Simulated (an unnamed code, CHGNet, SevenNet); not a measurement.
# CsCl-type CsBr, formation enthalpy

Reference value: -2.101 ± 0.004 eV/atom (measured, 298 K, copied from a table, unchecked, not corrected to a static lattice; as tabulated in Wang et al. (2021), doi:10.1038/s41598-021-94550-5).

```csv
level (code),value (eV/atom),difference (eV/atom)
CHGNet 0.3.0,-2.043,+0.058
CHGNet-r²SCAN,-2.048,+0.053
SevenNet-0,-1.769,+0.332
LDA (unnamed code),-1.837,+0.264
PBE (unnamed code),-1.769,+0.332
PBEsol (unnamed code),-1.782,+0.319
r²SCAN (unnamed code),-2.027,+0.074
HSE06 (unnamed code),-1.903,+0.198
PBE0 (unnamed code),-1.935,+0.166
```

Leaving aside CHGNet 0.3.0 (doubt noted below), CHGNet-r²SCAN (doubt noted below), SevenNet-0 (doubt noted below): Of the ranked levels r²SCAN (+0.074 eV/atom) comes nearest. Among them PBE (+0.332 eV/atom) misses by most. All 6 levels lie above the reference.

The reference isn't brought to a static lattice, while the calculations are for one, so the differences are not the levels' errors alone.  Density-functional levels without +SOC have no spin–orbit coupling, which shifts binding energies of heavy elements. CHGNet 0.3.0: the energies of CHGNet 0.3.0 can hold anion corrections fitted to measured formation enthalpies. CHGNet 0.3.0, CHGNet-r²SCAN, SevenNet-0, LDA, PBE, PBEsol, r²SCAN, HSE06, PBE0: an element's reference phase differs from the standard state of thermochemical tables. HSE06, PBE0: exact exchange on metals is sensitive to the k mesh and can open a false gap. Values are at the level's own equilibrium cell; PBE0 at the r²SCAN cell. The unnamed code's density-functional and Hartree–Fock values are scalar-relativistic unless marked +SOC, with PAW data made under PBE.

Machine-learned potentials (CHGNet 0.3.0, CHGNet-r²SCAN, SevenNet-0) are trained on DFT data: a solid inside that data is no test of them.

Differences are worked out from the printed values.

The unnamed code is a program for electronic structure.
